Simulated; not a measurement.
Starting structure for a constructed model of the (111)A surface of zinc-blende GaP, Ga-terminated, 2x2 In adatom at H3 (bottom of the slab: 3 H on 4 bottom sites).

```xyz
36
Lattice="7.7885 0.0000 0.0000 -3.8942 6.7450 0.0000 0.0000 0.0000 29.5000" Properties=species:S:1:pos:R:3 pbc="T T T"
P      0.0000     0.0000     9.5201
P      3.8942     0.0000     9.5201
P     -1.9471     3.3725     9.5201
P      1.9471     3.3725     9.5201
Ga     1.9471     1.1242    10.3150
Ga     5.8413     1.1242    10.3150
Ga     0.0000     4.4967    10.3150
Ga     3.8942     4.4967    10.3150
P      1.9471     1.1242    12.6997
P      5.8413     1.1242    12.6997
P      0.0000     4.4967    12.6997
P      3.8942     4.4967    12.6997
Ga     0.0000     2.2483    13.4946
Ga     3.8942     2.2483    13.4946
Ga    -1.9471     5.6208    13.4946
Ga     1.9471     5.6208    13.4946
P      0.0000     2.2483    15.8793
P      3.8942     2.2483    15.8793
P     -1.9471     5.6208    15.8793
P      1.9471     5.6208    15.8793
Ga     0.0000     0.0000    16.6742
Ga     3.8942     0.0000    16.6742
Ga    -1.9471     3.3725    16.6742
Ga     1.9471     3.3725    16.6742
P      0.0000     0.0000    19.0589
P      3.8942     0.0000    19.0589
P     -1.9471     3.3725    19.0589
P      1.9471     3.3725    19.0589
Ga     1.9471     1.1242    19.8538
Ga     5.8413     1.1242    19.8538
Ga     0.0000     4.4967    19.8538
Ga     3.8942     4.4967    19.8538
H      0.0000     0.0000     8.0801
H      3.8942     0.0000     8.0801
H     -1.9471     3.3725     8.0801
In     0.0000     2.2483    21.4199
```

Calculation: PBE (plane waves to 420 eV, PAW).

Slab: 36 atoms, 13.3 Å thick at the start with caps and adatoms (thin: gaps and levels are the slab's own); k 3x3x1, smearing 0.025 eV, dipole-corrected; 8 atoms held, the rest relaxed; symmetry of the start imposed; no spin, no spin-orbit, no U. Held atoms (counted from 1): 9, 10, 11, 12, 13, 14, 15, 16.

Task: Which atoms move most when this structure relaxes, how far, and what energy is gained?

Result: the energy falls by 1.28 eV. In PBE it is, or lies within 0.01 eV a 1x1 cell of, the lowest of the 2 structures of its composition computed so far; subsurface sites and larger cells were not tried. Moves over a fifth of the largest (Å, atoms counted from 1):

```tsv
atom	Δx	Δy	Δz
Ga32	0.00	0.00	-0.58
P4	0.00	0.00	-0.29
In36	0.00	0.00	0.29
Ga29	0.00	0.00	0.21
Ga30	0.00	0.00	0.21
Ga31	0.00	0.00	0.21
P26	0.00	0.00	0.18
Ga5	0.00	0.16	0.00
Ga7	0.14	-0.08	0.00
Ga8	-0.14	-0.08	-0.01
H33	-0.02	0.01	0.15
H34	0.03	0.01	0.16
H35	0.00	-0.03	0.15
P1	0.02	-0.01	0.14
P2	-0.02	-0.01	0.14
P3	0.00	0.02	0.14
```

Path of the relaxation:

| step | E − E_final (eV) |
|---|---|
| 1 | 1.275 |
| 2 | 0.459 |
| 3 | 0.136 |
| 4 | 0.002 |
| 5 | 0.000 |
| 6 | 0.000 |
